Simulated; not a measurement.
A structure of HfO2-1T on HfO2-1T off equilibrium:

```xyz
6
Lattice="3.2421 0.0000 0.0000 -1.6211 2.8077 0.0000 0.0000 0.0000 26.1100" Properties=species:S:1:pos:R:3 pbc="T T T"
O      1.6210     0.9359     9.0000
Hf     0.0000     0.0000    10.2025
O      0.0000     1.8718    11.4050
O      1.6210     0.9359    14.7050
Hf     0.0000     1.8718    15.9075
O      0.0000     0.0000    17.1100
```

Computed with PBE+D3(BJ) (plane waves to 420 eV, PAW). Spin–orbit coupling is left out. Its k-point mesh 12×12×1, Fermi–Dirac width 0.01 eV. A dipole correction is on.

### Question
What forces act on the atoms (eV/Å, in the order given)?

### Answer
```
atom     Fx     Fy      Fz
----  -----  -----  ------
O1    0.000  0.000   3.408
Hf2   0.000  0.000   0.053
O3    0.000  0.000  -3.383
O4    0.000  0.000   3.386
Hf5   0.000  0.000  -0.057
O6    0.000  0.000  -3.408
```
